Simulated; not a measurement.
Defect migration in Nb2O5 (C2/c): O vacancy, charge state +2. Calculation: PBE, PAW (plane waves to 420 eV).

Cell of 112 host sites held at the relaxed PBE lattice; the Γ point alone; Fermi-Dirac width 0.01 eV, spin-restricted; finite-size errors left in. Static, classical nuclei. The charge state is imposed; whether it is stable for some Fermi level was not computed. Forms of the defect that were not tried may lie lower. The start lies 0.56 eV above the lowest site run (PBE).

Image 4 of the converged band (a nearby O atom hops onto the vacant site), 0.43 eV above the start, with the true forces in eV/Å:

```xyz
111
Lattice="12.880 0.000 0.079 0.000 9.891 0.000 -2.743 0.000 10.947" Properties=species:S:1:pos:R:3:forces:R:3 pbc="T T T"
Nb     4.380     3.642     1.485   -0.0307    0.0193    0.0387
Nb     2.911     3.657     6.861   -0.0079   -0.0211   -0.0022
Nb     4.298     8.670     1.363    0.0345    0.0019   -0.0422
Nb     3.021     8.394     6.654    0.0045   -0.0217   -0.0185
Nb     0.798     3.728     4.134    0.0169    0.0025   -0.0295
Nb    -0.768     3.870     9.588   -0.0159    0.0321    0.0065
Nb     0.684     8.910     4.348   -0.0073    0.0194    0.0395
Nb    -0.597     8.609     9.642   -0.0153   -0.0122    0.0396
Nb     1.484     1.219     1.354    0.0164    0.0189   -0.0219
Nb     0.047     1.251     6.962   -0.0133    0.0025    0.0061
Nb     1.307     6.514     1.681    0.0237    0.0000    0.0235
Nb     0.094     6.134     6.847   -0.0179    0.0085   -0.0108
Nb     3.617     1.260     4.145    0.0116   -0.0225    0.0129
Nb     2.426     0.827     9.308    0.0087   -0.0064   -0.0295
Nb     3.648     6.197     4.087    0.0145    0.0171    0.0060
Nb     2.230     6.172     9.621   -0.0067   -0.0359   -0.0071
O      1.105     4.598     6.185    0.0097   -0.0002    0.0022
O      2.461     9.549     0.729   -0.0023   -0.0229   -0.0095
O      1.089     9.548     6.212   -0.0100   -0.0027   -0.0172
O      2.613     2.803     4.808    0.0007   -0.0055   -0.0039
O      0.160     4.073    11.258   -0.2032    0.2297    0.1637
O      2.614     7.762     4.785    0.0044    0.0127    0.0115
O      1.260     7.721    10.280    0.0091    0.0087    0.0151
O      3.322     2.109     2.074    0.0044    0.0302   -0.0436
O      1.976     2.078     7.661    0.0198   -0.0005    0.0022
O      3.285     7.098     2.080   -0.0021   -0.0354    0.0107
O      1.957     7.033     7.467    0.0034   -0.0017   -0.0036
O      1.755     0.367     3.522    0.0057   -0.0014   -0.0088
O      0.458     0.278     8.922    0.0167    0.0012   -0.0075
O      1.774     5.307     3.366    0.0028   -0.0160    0.0091
O      0.404     5.283     8.900    0.0084   -0.0281    0.0214
O     -1.002     4.362     4.122   -0.0041   -0.0008    0.0019
O     -2.500     4.517     9.579   -0.0153    0.0089   -0.0222
O     -1.075     9.446     4.152    0.0130   -0.0021   -0.0087
O     -2.380     9.284     9.600   -0.0033    0.0075   -0.0065
O     -0.325     0.573     1.375   -0.0252    0.0142   -0.0116
O     -1.716     0.559     6.871    0.0169    0.0055   -0.0005
O     -0.329     5.521     1.444   -0.0227   -0.0127   -0.0126
O     -1.703     5.477     6.840    0.0138   -0.0113    0.0013
O      0.127     2.222     5.436   -0.0009    0.0025    0.0161
O     -1.297     2.169    10.775    0.0454   -0.0515    0.0122
O      0.093     7.186     5.367    0.0043   -0.0022   -0.0076
O     -1.231     7.105    10.898    0.0077    0.0081   -0.0244
O      4.934     0.313     0.106   -0.0088   -0.0146    0.0282
O      3.618     0.223     5.637    0.0017    0.0077   -0.0037
O      5.083     5.148     0.146    0.0133   -0.0253   -0.0640
O      3.588     5.204     5.589    0.0046    0.0023    0.0029
O      4.338     4.676     2.944    0.0272   -0.0152    0.0169
O      2.918     4.673     8.339    0.0138    0.0016   -0.0080
O      4.282     9.642     2.880   -0.0030    0.0127    0.0221
O      3.112     9.330     8.378    0.0092    0.0014    0.0213
O      0.807     2.726     2.642   -0.0073   -0.0032    0.0126
O     -0.543     2.713     8.169    0.0292    0.0071    0.0695
O      0.648     7.902     2.649    0.0257   -0.0493   -0.0162
O     -0.571     7.639     8.126    0.0046   -0.0303   -0.0279
Nb    10.738     1.187     1.424    0.0351   -0.0088   -0.0170
Nb     9.344     1.227     6.900   -0.0218    0.0053   -0.0063
Nb    10.730     6.145     1.432   -0.0016   -0.0435    0.0063
Nb     9.356     6.131     6.902   -0.0163    0.0028   -0.0065
Nb     7.233     1.277     4.173    0.0086   -0.0137   -0.0011
Nb     5.845     1.249     9.659    0.0083    0.0170   -0.0032
Nb     7.242     6.189     4.176    0.0248   -0.0038   -0.0017
Nb     5.841     6.220     9.654   -0.0316    0.0110    0.0169
Nb     7.948     3.658     1.431   -0.0319   -0.0389   -0.0044
Nb     6.534     3.686     6.910   -0.0138    0.0077   -0.0040
Nb     7.916     8.620     1.440    0.0134    0.0070   -0.0058
Nb     6.614     8.631     6.920   -0.0097   -0.0051    0.0128
Nb    10.051     3.732     4.154    0.0156   -0.0069   -0.0149
Nb     8.572     3.732     9.638   -0.0086    0.0107   -0.0018
Nb     9.978     8.670     4.157    0.0064   -0.0093   -0.0105
Nb     8.666     8.673     9.645    0.0073   -0.0223   -0.0033
O      8.925     2.127     0.744   -0.0115    0.0077    0.0029
O      7.531     2.142     6.252    0.0052    0.0038    0.0013
O      8.899     7.086     0.776   -0.0032    0.0002   -0.0094
O      7.561     7.084     6.232    0.0047    0.0058    0.0067
O      9.024     0.325     4.842   -0.0008   -0.0037   -0.0099
O      7.690     0.323    10.306   -0.0076    0.0113    0.0099
O      9.054     5.271     4.823   -0.0084    0.0018   -0.0038
O      7.657     5.281    10.338    0.0049   -0.0008    0.0012
O      9.735     4.605     2.107    0.0245    0.0218    0.0105
O      8.347     4.609     7.558    0.0019    0.0043   -0.0031
O      9.728     9.557     2.091   -0.0106   -0.0077   -0.0015
O      8.372     9.547     7.572    0.0127    0.0141   -0.0092
O      8.229     2.803     3.506   -0.0062    0.0042   -0.0128
O      6.846     2.807     8.974   -0.0161   -0.0130   -0.0106
O      8.214     7.759     3.501   -0.0062   -0.0098    0.0055
O      6.862     7.743     8.987    0.0088    0.0054   -0.0060
O      5.410     1.922     4.159   -0.0063    0.0009   -0.0094
O      4.037     1.879     9.557    0.0110   -0.0100    0.0039
O      5.425     6.865     4.139   -0.0152    0.0011    0.0003
O      4.037     6.843     9.614    0.0281   -0.0122    0.0019
O      6.151     2.946     1.373   -0.0217    0.0283   -0.0154
O      4.714     3.040     6.868    0.0012   -0.0034   -0.0084
O      6.092     8.006     1.394   -0.0074   -0.0076    0.0007
O      4.781     7.855     6.829   -0.0018    0.0028   -0.0043
O      6.526     4.701     5.419    0.0018    0.0025   -0.0028
O      5.176     4.687    10.904    0.0063    0.0130   -0.0091
O      6.537     9.636     5.438    0.0057    0.0080   -0.0132
O      5.154     9.642    10.893   -0.0041   -0.0129    0.0063
O     11.419     2.729     0.173   -0.0019   -0.0101    0.0044
O     10.054     2.710     5.644   -0.0030   -0.0035   -0.0083
O     11.432     7.654     0.186    0.0033    0.0100   -0.0106
O     10.051     7.665     5.641    0.0004   -0.0034    0.0035
O     10.736     2.222     2.902   -0.0028    0.0104    0.0078
O      9.378     2.234     8.386    0.0009    0.0037    0.0055
O     10.730     7.185     2.913   -0.0048    0.0102    0.0064
O      9.369     7.157     8.377    0.0013   -0.0005   -0.0047
O      7.217     0.252     2.696   -0.0017    0.0041    0.0034
O      5.859     0.222     8.170    0.0037   -0.0065   -0.0056
O      7.213     5.182     2.689    0.0017    0.0017   -0.0097
O      5.849     5.185     8.174    0.0054   -0.0132   -0.0140
```
